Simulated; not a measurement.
Start of a relaxation of (GaP)7/(CdO)7 wurtzite (11-20) superlattice on GaP (GaP and CdO held in this type, which need not be the stable form):

```xyz
56
Lattice="6.7224 0.0000 0.0000 0.0000 6.3958 0.0000 0.0000 0.0000 25.7950" Properties=species:S:1:pos:R:3 pbc="T T T"
Ga     0.0000     0.0000     0.0000
P      0.0000     2.4048     0.0000
Ga     4.4816     3.1979     0.0000
P      4.4816     5.6027     0.0000
Ga     3.3612     0.0000     1.9410
P      3.3612     2.4048     1.9410
Ga     1.1204     3.1979     1.9410
P      1.1204     5.6027     1.9410
Ga     0.0000     0.0000     3.8819
P      0.0000     2.4048     3.8819
Ga     4.4816     3.1979     3.8819
P      4.4816     5.6027     3.8819
Ga     3.3612     0.0000     5.8229
P      3.3612     2.4048     5.8229
Ga     1.1204     3.1979     5.8229
P      1.1204     5.6027     5.8229
Ga     0.0000     0.0000     7.7639
P      0.0000     2.4048     7.7639
Ga     4.4816     3.1979     7.7639
P      4.4816     5.6027     7.7639
Ga     3.3612     0.0000     9.7049
P      3.3612     2.4048     9.7049
Ga     1.1204     3.1979     9.7049
P      1.1204     5.6027     9.7049
Ga     0.0000     0.0000    11.6458
P      0.0000     2.4048    11.6458
Ga     4.4816     3.1979    11.6458
P      4.4816     5.6027    11.6458
Cd     3.3612     0.0000    13.4884
O      3.3612     2.4048    13.4884
Cd     1.1204     3.1979    13.4884
O      1.1204     5.6027    13.4884
Cd     0.0000     0.0000    15.2324
O      0.0000     2.4048    15.2324
Cd     4.4816     3.1979    15.2324
O      4.4816     5.6027    15.2324
Cd     3.3612     0.0000    16.9764
O      3.3612     2.4048    16.9764
Cd     1.1204     3.1979    16.9764
O      1.1204     5.6027    16.9764
Cd     0.0000     0.0000    18.7204
O      0.0000     2.4048    18.7204
Cd     4.4816     3.1979    18.7204
O      4.4816     5.6027    18.7204
Cd     3.3612     0.0000    20.4644
O      3.3612     2.4048    20.4644
Cd     1.1204     3.1979    20.4644
O      1.1204     5.6027    20.4644
Cd     0.0000     0.0000    22.2084
O      0.0000     2.4048    22.2084
Cd     4.4816     3.1979    22.2084
O      4.4816     5.6027    22.2084
Cd     3.3612     0.0000    23.9524
O      3.3612     2.4048    23.9524
Cd     1.1204     3.1979    23.9524
O      1.1204     5.6027    23.9524
```

Level of theory: PBE (plane waves to 420 eV, PAW). Spin–orbit coupling is left out. Its k-point mesh 5×5×2, Fermi–Dirac width 0.01 eV.

Held fixed: cell quantities a, b, angles; free forces relaxed under 0.02 eV/Å.

Problem. What does it relax into, and how much energy is released?

Solution. The energy falls by 3.038 eV, and the end has space group Pmc2_1, which the start had and the run cannot lower.

```xyz
56
Lattice="6.7224 0.0000 0.0000 0.0000 6.3958 0.0000 0.0000 0.0000 25.2497" Properties=species:S:1:pos:R:3 pbc="T T T"
Ga     0.0967    -0.2205    -0.1734
P     -0.0862     2.1538    -0.0942
Ga     4.3849     2.9774    -0.1734
P      4.5678     5.3517    -0.0942
Ga     3.4238    -0.2583     1.8311
P      3.3052     2.1348     1.7949
Ga     1.0578     2.9395     1.8311
P      1.1764     5.3327     1.7949
Ga     0.0338    -0.2519     3.7395
P     -0.0325     2.1379     3.7758
Ga     4.4479     2.9460     3.7395
P      4.5142     5.3358     3.7758
Ga     3.3848    -0.2471     5.6998
P      3.3386     2.1434     5.6998
Ga     1.0968     2.9508     5.6998
P      1.1430     5.3413     5.6998
Ga     0.0338    -0.2519     7.6602
P     -0.0325     2.1379     7.6238
Ga     4.4479     2.9460     7.6602
P      4.5142     5.3358     7.6238
Ga     3.4238    -0.2583     9.5686
P      3.3052     2.1348     9.6048
Ga     1.0578     2.9395     9.5686
P      1.1764     5.3327     9.6048
Ga     0.0967    -0.2205    11.5731
P     -0.0862     2.1538    11.4939
Ga     4.3849     2.9774    11.5731
P      4.5678     5.3517    11.4939
Cd     3.2509     0.1962    13.2745
O      3.4262     2.5234    13.1824
Cd     1.2307     3.3941    13.2745
O      1.0554     5.7212    13.1824
Cd    -0.1164     0.3236    14.9516
O     -0.0359     2.6257    15.0008
Cd     4.5981     3.5215    14.9516
O      4.5175     5.8235    15.0008
Cd     3.2949     0.3464    16.6641
O      3.3022     2.6705    16.6090
Cd     1.1867     3.5443    16.6641
O      1.1795     5.8684    16.6090
Cd    -0.0552     0.3435    18.3247
O     -0.0755     2.6642    18.3247
Cd     4.5368     3.5414    18.3247
O      4.5572     5.8621    18.3247
Cd     3.2949     0.3464    19.9853
O      3.3022     2.6705    20.0403
Cd     1.1867     3.5443    19.9853
O      1.1795     5.8684    20.0403
Cd    -0.1164     0.3236    21.6978
O     -0.0359     2.6257    21.6485
Cd     4.5981     3.5215    21.6978
O      4.5175     5.8235    21.6485
Cd     3.2509     0.1962    23.3749
O      3.4262     2.5234    23.4669
Cd     1.2307     3.3941    23.3749
O      1.0554     5.7212    23.4669
```
